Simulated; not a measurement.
Base system: InAs in the zinc blende structure (space group F-43m, No. 216; a = 6.087 Å).

Perturbation: every In is replaced by Al, then cell and atoms are relaxed.

Levels (PAW): PBEsol (420 eV, without spin-orbit coupling); HSE06 (420 eV, without spin-orbit coupling).

The geometry is relaxed with PBEsol.

| Item | Result |
|---|---|
| PBEsol band gap | 1.34 eV |

With HSE06 at the same geometry, the band gap goes up by 0.75 eV (1.34 eV → 2.09 eV).

Single points use the geometry relaxed with PBEsol. HSE06 was sampled on its mesh, a few special points and the semilocal edge points, so its gap is an upper bound. No phonon test of stability was made. All final runs are without spin polarisation.
